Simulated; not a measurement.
A bare Cu wire along [111], 19 atoms a period, stretched and compressed along its axis from its relaxed period of 6.082 Å, atoms relaxed at each length.

Calculation: PBE (plane waves to 420 eV, PAW). Mesh 1×1×10. No spin polarisation. One-dimensional cell, images about 11 Å apart. An idealised model, cut from the bulk lattice. Only distortions within the start's symmetry and period were free. Buckling under compression is shut out by symmetry and the short period. Energies are free energies at a Fermi–Dirac width of 0.05 eV, from the unstrained cell.

| strain (%) | energy (meV a period) | axial force (nN) |
|---|---|---|
| -3.0 | +101 | -1.80 |
| -1.5 | … | … |
| 0.0 | 0 | 0.00 |
| +1.5 | +25 | +0.90 |
| +3.0 | … | … |
| +6.0 | +406 | +3.44 |

Some entries are withheld; supply them.


- -1.5, energy (meV a period): +25
- -1.5, axial force (nN): -0.89
- +3.0, energy (meV a period): +102
- +3.0, axial force (nN): +1.81
